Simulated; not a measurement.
# (AlAs)17/(GaAs)1 zinc blende (111) superlattice on AlAs

A (111) superlattice of 17 double layers of AlAs and 1 of GaAs (both in the zinc blende type), in-plane lattice that of AlAs; the cell holds Al17As18Ga1.

All values below come from PBE (plane waves to 420 eV, PAW). Spin–orbit coupling is left out; PBE gaps are too small against experiment. Its k-point mesh 9×9×1, Fermi–Dirac width 0.01 eV.

* **period**: 59.54 Å
* **in-plane lattice vector**: 4.051 Å
* **PBE gap of the superlattice over the mesh and listed points off it**: 1.29 eV

```yaml
crystal:
  lattice:
    - [4.05084, 0.00000, 0.00000]
    - [-2.02542, 3.50813, 0.00000]
    - [0.00000, 0.00000, 59.53978]
  atoms:
    - { symbol: Al, position: [0.00000, 0.00000, 0.99988] }
    - { symbol: As, position: [0.00000, 0.00000, 0.04158] }
    - { symbol: Al, position: [0.33333, 0.66667, 0.05548] }
    - { symbol: As, position: [0.33333, 0.66667, 0.09715] }
    - { symbol: Al, position: [0.66667, 0.33333, 0.11103] }
    - { symbol: As, position: [0.66667, 0.33333, 0.15270] }
    - { symbol: Al, position: [0.00000, 0.00000, 0.16658] }
    - { symbol: As, position: [0.00000, 0.00000, 0.20824] }
    - { symbol: Al, position: [0.33333, 0.66667, 0.22213] }
    - { symbol: As, position: [0.33333, 0.66667, 0.26379] }
    - { symbol: Al, position: [0.66667, 0.33333, 0.27767] }
    - { symbol: As, position: [0.66667, 0.33333, 0.31933] }
    - { symbol: Al, position: [0.00000, 0.00000, 0.33321] }
    - { symbol: As, position: [0.00000, 0.00000, 0.37487] }
    - { symbol: Al, position: [0.33333, 0.66667, 0.38875] }
    - { symbol: As, position: [0.33333, 0.66667, 0.43041] }
    - { symbol: Al, position: [0.66667, 0.33333, 0.44429] }
    - { symbol: As, position: [0.66667, 0.33333, 0.48595] }
    - { symbol: Al, position: [0.00000, 0.00000, 0.49983] }
    - { symbol: As, position: [0.00000, 0.00000, 0.54149] }
    - { symbol: Al, position: [0.33333, 0.66667, 0.55537] }
    - { symbol: As, position: [0.33333, 0.66667, 0.59703] }
    - { symbol: Al, position: [0.66667, 0.33333, 0.61091] }
    - { symbol: As, position: [0.66667, 0.33333, 0.65258] }
    - { symbol: Al, position: [0.00000, 0.00000, 0.66646] }
    - { symbol: As, position: [0.00000, 0.00000, 0.70812] }
    - { symbol: Al, position: [0.33333, 0.66667, 0.72200] }
    - { symbol: As, position: [0.33333, 0.66667, 0.76366] }
    - { symbol: Al, position: [0.66667, 0.33333, 0.77754] }
    - { symbol: As, position: [0.66667, 0.33333, 0.81921] }
    - { symbol: Al, position: [0.00000, 0.00000, 0.83309] }
    - { symbol: As, position: [0.00000, 0.00000, 0.87477] }
    - { symbol: Al, position: [0.33333, 0.66667, 0.88861] }
    - { symbol: As, position: [0.33333, 0.66667, 0.93025] }
    - { symbol: Ga, position: [0.66667, 0.33333, 0.94440] }
    - { symbol: As, position: [0.66667, 0.33333, 0.98618] }
```
